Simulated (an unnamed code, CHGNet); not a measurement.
For antifluorite Na2Te, the machine-learned potential CHGNet 0.3.0 (trained on PBE and PBE+U data) gives:

```
Property                       Result
---------------------  --------------
lattice constant a            7.355 Å
enthalpy of formation  -1.035 eV/atom
```

Question: What does HSE06 (PAW; the unnamed code) give for the same quantities?

Answer: 
- lattice constant a: 7.287 Å (falls by 0.9 %)
- formation enthalpy: -1.063 eV/atom (moves by -0.028 eV/atom)

For comparison: formation enthalpy -1.156 ± 0.09 eV/atom (measured, 298 K, copied from a table, unchecked, not corrected to a static lattice; as tabulated in Wang et al. (2021), doi:10.1038/s41598-021-94550-5).

Changes are worked out from the printed values.

Unless a cell is named, each level is at its own relaxed cell (CHGNet 0.3.0 33.15, HSE06 32.25 Å³/atom).

Levels without +SOC leave out spin–orbit coupling, which shifts energies and cells of such heavy elements.

Caveats: the energies of CHGNet 0.3.0 can hold anion corrections fitted to measured formation enthalpies (CHGNet 0.3.0). The unnamed code's density-functional and Hartree–Fock values are scalar-relativistic unless marked +SOC, with PAW data made under PBE.
